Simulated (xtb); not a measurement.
xtb 6.7.1, GFN2-xTB: tert-butylamine triplet (CC(C)(C)N), charge 0, multiplicity 3, 16 atoms. The geometry is a generated start, not checked to be a minimum at this level.

```json
{
 "method": "GFN2-xTB",
 "--acc": "1 (default)",
 "--etemp (K)": "300 (default)",
 "detailed input (--input)": "none: ANC optimiser, Lindh (1995) Hessian, microcycle=20, maxdispl=1.0, hlow=0.01 (default)",
 "basis_functions": "31",
 "valence_electrons": "32"
}
```

```xyz
16

C      0.0890     1.1592    -0.8788
C     -0.0849    -0.0136     0.1010
C     -0.4635    -1.2792    -0.6713
C      1.2174    -0.2432     0.8703
N     -1.1376     0.2339     1.0820
H      0.8774     0.9463    -1.5975
H      0.3514     2.0695    -0.3416
H     -0.8353     1.3354    -1.4274
H     -0.6051    -2.1036     0.0224
H      0.3156    -1.5414    -1.3813
H     -1.3933    -1.1274    -1.2171
H      1.0859    -1.0556     1.5795
H      1.4967     0.6526     1.4216
H      2.0257    -0.4939     0.1873
H     -0.9172     1.0547     1.6364
H     -2.0220     0.4062     0.6147
```

Charge 0 and multiplicity 3 are set for this test and not shown to be the ground state. GFN-xTB has no spin term: --uhf 2 sets the occupations alone.

The structure is relaxed from this start with --opt LEVEL for the levels crude, sloppy, loose, lax, normal, tight, vtight, extreme, once each. Up to the end of the extreme run atoms move by at most 2.0 Å along an axis.

### Question
Choose the cheapest level whose final energy lies within 1 meV of that of extreme.

### Answer
normal: 74 cycles against 97, ending 0.30 meV above.

```json
[
 {"level": "crude", "cycles": "12", "energy above the extreme run (meV)": "530", "gradient norm (eV/Å)": "0.50"},
 {"level": "sloppy", "cycles": "19", "energy above the extreme run (meV)": "500", "gradient norm (eV/Å)": "0.22"},
 {"level": "loose", "cycles": "61", "energy above the extreme run (meV)": "4.1", "gradient norm (eV/Å)": "0.17"},
 {"level": "lax", "cycles": "63", "energy above the extreme run (meV)": "3.2", "gradient norm (eV/Å)": "0.096"},
 {"level": "normal", "cycles": "74", "energy above the extreme run (meV)": "0.30", "gradient norm (eV/Å)": "0.044"},
 {"level": "tight", "cycles": "78", "energy above the extreme run (meV)": "0.093", "gradient norm (eV/Å)": "0.011"},
 {"level": "vtight", "cycles": "83", "energy above the extreme run (meV)": "0.047", "gradient norm (eV/Å)": "0.0048"},
 {"level": "extreme", "cycles": "97", "energy above the extreme run (meV)": "—", "gradient norm (eV/Å)": "0.0015"}
]
```
